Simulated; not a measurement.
A computed series for CsCl: pressure series

Consider CsCl in the CsCl type structure (space group Pm-3m, No. 221; a = 4.1403 Å).

Cell and atoms are relaxed at each pressure.

Level of theory: r2SCAN/PAW, scalar-relativistic without spin-orbit coupling.

```csv
change,band gap,density
base,5.91 eV,3.94 g/cm³
pressure −2 GPa,5.25 eV,3.33 g/cm³
pressure −1 GPa,5.70 eV,3.69 g/cm³
pressure 0.3 GPa,5.90 eV,4.00 g/cm³
pressure 0.7 GPa,5.88 eV,___
pressure 1.5 GPa,5.84 eV,4.22 g/cm³
pressure 3 GPa,5.77 eV,4.44 g/cm³
pressure 5 GPa,5.67 eV,4.69 g/cm³
pressure 7.5 GPa,___,4.95 g/cm³
pressure 10 GPa,5.43 eV,___
```

Q: Some entries are withheld; estimate them.

A: 
- pressure 0.7 GPa, density: 4.08 g/cm³
- pressure 7.5 GPa, band gap: 5.55 eV
- pressure 10 GPa, density: 5.17 g/cm³

Load acts through the strain it causes; cell and atoms are relaxed under it. Stability against distortions was not tested. No other phases were tried under pressure.
